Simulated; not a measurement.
Effect of S → Mo on GeS

Consider GeS in the GeS type structure (space group Pnma, No. 62; a = 10.6609 Å, b = 3.6812 Å, c = 4.3557 Å; layered, stacked along the Cartesian x axis).

Now apply this change: Mo takes the place of S on all its sites, then cell and atoms are relaxed.

All numbers come from PBE-D3(BJ), without spin-orbit coupling. k-mesh 5×16×11 (Γ-centred); smearing 0.05 eV (Fermi–Dirac), for the changed cell.

```tsv
quantity	base	changed	shift
volume per atom	21.37 Å³	15.41 Å³	-5.96 Å³
density	4.07 g/cm³	9.09 g/cm³	+5.02 g/cm³
space group	Pnma (No. 62)	Pnma (No. 62)	–
shortest interatomic distance	2.462 Å	2.515 Å	+0.053 Å
band gap	1.24 eV	zero	–
```

Final structure:

```xyz
8
Lattice="9.5068 0.0000 0.0000 0.0000 2.9809 0.0000 0.0000 0.0000 4.3488" Properties=species:S:1:pos:R:3 pbc="T T T"
Ge     0.9749     0.7452     0.4808
Ge     3.7785     2.2357     2.6552
Ge     8.5318     2.2357     3.8680
Ge     5.7283     0.7452     1.6936
Mo     8.2433     0.7452     1.7165
Mo     6.0168     2.2357     3.8909
Mo     1.2634     2.2357     2.6323
Mo     3.4900     0.7452     0.4579
```

No phonon test of stability was made. As relaxed here, MoGe is a hypothetical phase, not in the database extracts checked. The final runs are not spin-polarised. MoGe changed shape or symmetry markedly on relaxing and may have left the parent's structure type. The program warned that a D3 coordination switch lies within reach, so dispersion energies are less smooth here.
